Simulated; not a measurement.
Results of PBE0 (PAW) for zinc-blende ZnO (metastable phase).

Numerical settings: plane-wave cutoff 460 eV, 8×8×8 k mesh, Fermi–Dirac smearing 0.01 eV, scalar-relativistic PAW data made under PBE.

Computed points:

```csv
V (Å³/atom),E − E_lowest (meV/atom)
11.296,15.97
11.594,4.07
11.891,0.00
12.061,0.80
12.485,11.55
```

What bulk modulus B0 and pressure derivative B′ does a third-order Birch–Murnaghan fit give?

V0 = 11.913 Å³/atom, B0 = 146 GPa, B′ = 4.3 (fit to the energies at full precision).

Note: the relaxation could not lower the start's symmetry, so the cell can be a saddle point above a distorted one.
